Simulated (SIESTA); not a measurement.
A self-consistent single point of TiZn (Pm-3m, 2 atoms in the cell) with SIESTA.

Level of theory: GGA PBEsol, numerical atomic orbitals TZP, PseudoDojo PBEsol standard norm-conserving potentials (rewritten from UPF to PSML) (SIESTA 5.4.2).

The change in words: lattice scaled by 0.98. Reference geometry:
```
CELL_PARAMETERS angstrom
      3.12375     0.00000     0.00000
      0.00000     3.12375     0.00000
      0.00000     0.00000     3.12375
ATOMIC_POSITIONS crystal
  Ti 0.50000 0.50000 0.50000
  Zn 0.00000 0.00000 0.00000
```

Reference input (self-consistent single point, DFT, GGA PBEsol, numerical atomic orbitals TZP, PseudoDojo PBEsol standard norm-conserving potentials (rewritten from UPF to PSML)): XC.functional = GGA; XC.authors = PBEsol; potentials = PseudoDojo PBEsol standard; PAO.BasisSize = TZP; PAO.EnergyShift = 0.01 Ry; MeshCutoff = 350 Ry; kgrid.MonkhorstPack = 7 7 7; OccupationFunction = FD; ElectronicTemperature = 100 meV; MaxSCFIterations = 150; SCF.Mixer.Method = Pulay; SCF.Mixer.Weight = 0.25. This run's input differs from it in these lines:

```diff
@@ -10,3 +10,3 @@
 %endblock ChemicalSpeciesLabel
-LatticeConstant              3.123750 Ang
+LatticeConstant              3.061275 Ang
 %block LatticeVectors
```

Output (repeated stretches shortened):

```
        iscf     Eharris(eV)        E_KS(eV)     FreeEng(eV)     dDmax    Ef(eV) dHmax(eV)
   scf:    1    -6875.635150    -7160.152919    -7160.409421  4.482101 -1.351727 77.338502
   scf:    2    -7226.727042    -7282.188553    -7282.212139  1.766861 -0.610146 19.949048
   scf:    3    -7300.609151    -7292.443916    -7292.468554  1.220108 -1.766503 10.076772
   scf:    4    -7296.197354    -7296.158761    -7296.194466  0.839681 -3.364512  1.820962
   scf:    5    -7293.713400    -7295.485157    -7295.510827  0.367582 -2.520352  4.711307
   [... 4 lines left out ...]
   scf:   10    -7296.287656    -7296.287616    -7296.318871  0.000728 -3.169900  0.004855
   scf:   11    -7296.287640    -7296.287629    -7296.318872  0.000292 -3.169155  0.000725
   scf:   12    -7296.287626    -7296.287627    -7296.318872  0.000035 -3.169245  0.000001
   scf:   13    -7296.287627    -7296.287627    -7296.318872  0.000000 -3.169245  0.000001
SCF Convergence by DM+H criterion
max |DM_out - DM_in|         :     0.0000004291
max |H_out - H_in|      (eV) :     0.0000009658
SCF cycle converged after 13 iterations

Using DM_out to compute the final energy and forces

siesta: E_KS(eV) =            -7296.2876

siesta: E_KS - E_eggbox =     -7296.2876

siesta: Atomic forces (eV/Ang):
     1    0.000000    0.000000   -0.000000
     2    0.000000   -0.000000    0.000000
   Tot    0.000000   -0.000000    0.000000
   Max    0.000000
   Res    0.000000    sqrt( Sum f_i^2 / 3N )
   Max    0.000000    constrained

Stress tensor Voigt[x,y,z,yz,xz,xy] (kbar):        5.64        5.64        5.64       -0.00        0.00       -0.00
(Free)E + p*V (eV/cell)    -7296.4199
Target enthalpy (eV/cell)    -7296.3189

siesta: Program's energy decomposition (eV):
siesta: FreeEng =     -7296.318872

   [... lines left out ...]
siesta:     0.003523    0.000000    0.000000
siesta:    -0.000000    0.003523    0.000000
siesta:     0.000000   -0.000000    0.003523

siesta: Cell volume =         28.688447 Ang**3

siesta: Pressure (static):
siesta:                Solid            Molecule  Units
siesta:          -0.00003837         -0.00003837  Ry/Bohr**3
siesta:          -0.00352330         -0.00352330  eV/Ang**3
siesta:          -5.64495233         -5.64495233  kBar
```

The run converged in 13 iterations. Against the reference run the free energy drops by 22.6 meV/atom and the pressure goes from -7.32 to -0.56 GPa. TiZn is a metal in this structure.

The starting cell comes from a database of computed structures (which also holds hypothetical and non-ambient phases and stackings), without a prior relaxation at this level. For this run, on top of that: lattice scaled by 0.98. Values carry the incompleteness of an atom-centred basis.
